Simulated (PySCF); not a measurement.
PySCF 2.14.0, CCSD(T) (frozen core)/cc-pvdz: isocyanic acid (N=C=O), 4 atoms. The geometry is a generated start, not checked to be a minimum at this level.

```yaml
task: ccsd(t)
basis: cc-pvdz
two_electron_scheme: exact four-centre integrals
frozen_core: true
mol.max_memory: 7000 MB
mf.init_guess: minao (default)
mf.DIIS: CDIIS (default)
mf.diis_space: 8 (default)
mf.conv_tol: 1e-09 (default)
basis functions (reference run): 47
```

```xyz
4

N     -0.6594     0.2569     0.0821
C      0.4733    -0.0149    -0.1705
O      1.5639    -0.0837    -0.5402
H     -1.3777    -0.1582     0.6285
```
Charge 0, spin multiplicity 1.

Yardstick: the run with mycc.conv_tol = 1e-09 Hartree, mycc.conv_tol_normt = 1e-07, which is not proven converged either. One run each, on a shared machine, so no times are given.

Settings tried, all else as in the reference:
- mycc.conv_tol = 1e-05 Hartree, mycc.conv_tol_normt = 0.0001
- mycc.conv_tol = 0.0001 Hartree, mycc.conv_tol_normt = 0.001
- mycc.conv_tol = 1e-07 (default), mycc.conv_tol_normt = 1e-05 (default)

Problem. Which settings reproduce the reference to 0.10 meV/atom in energy?

Solution. Within it: mycc.conv_tol = 1e-07 (default), mycc.conv_tol_normt = 1e-05 (default); mycc.conv_tol = 1e-05 Hartree, mycc.conv_tol_normt = 0.0001. Outside: mycc.conv_tol = 0.0001 Hartree, mycc.conv_tol_normt = 0.001.

```
setting                                                                 CCSD iterations  energy against the reference
----------------------------------------------------------------------  ---------------  ----------------------------
the reference                                                                        16                             —
mycc.conv_tol = 1e-07 (default), mycc.conv_tol_normt = 1e-05 (default)               10              −0.0022 meV/atom
mycc.conv_tol = 1e-05 Hartree, mycc.conv_tol_normt = 0.0001                           8              −0.0099 meV/atom
mycc.conv_tol = 0.0001 Hartree, mycc.conv_tol_normt = 0.001                           5                −0.53 meV/atom
```

Total energies are compared; such shifts often cancel in part in energy differences. Also tried and not ranked: mycc.conv_tol = 0.001 Hartree, mycc.conv_tol_normt = 0.01 (same energy as a listed run). The tolerance is a choice made for this comparison.
